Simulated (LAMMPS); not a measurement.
One boundary with several potentials: a symmetric tilt boundary about [001] in Cu (fcc), boundary plane (520) of one grain on (5-20) of the other, Σ29.

Potentials compared:
- EAM-type AlCu.eam.alloy: classical force field (static), pair style eam/alloy, file AlCu.eam.alloy (LAMMPS); Cai and Ye, Phys Rev B, 54, 8398-8410 (1996)
- EAM-type CuNi.eam.alloy: classical force field (static), pair style eam/alloy, file CuNi.eam.alloy (LAMMPS); Onat and Durukanoglu, J Phys Cond Matt, 26, 035404 (2014)
- EAM-type Cu_mishin1.eam.alloy: classical force field (static), pair style eam/alloy, file Cu_mishin1.eam.alloy (LAMMPS); Mishin, Phys Rev B, 63, 224106 (2001)
- EAM-type smf7: classical force field (static), pair style eam, the elements' _smf7.eam files (smf7) (LAMMPS); Foiles, Phys Rev B 32, 7685 (1985)
- EAM-type universal-3 set of Foiles, Baskes and Daw: classical force field (static), pair style eam, the elements' _u3.eam files (universal-3 set of Foiles, Baskes and Daw) (LAMMPS); Foiles et al, Phys Rev B, 33, 7983 (1986)

```tsv
potential	energy	excess volume	lattice constant
EAM-type AlCu.eam.alloy	0.957 J/m²	0.32 Å	3.615 Å
EAM-type CuNi.eam.alloy	0.953 J/m²	0.32 Å	3.615 Å
EAM-type Cu_mishin1.eam.alloy	0.983 J/m²	0.29 Å	3.615 Å
EAM-type smf7	0.947 J/m²	0.30 Å	3.615 Å
EAM-type universal-3 set of Foiles, Baskes and Daw	0.962 J/m²	0.28 Å	3.615 Å
```
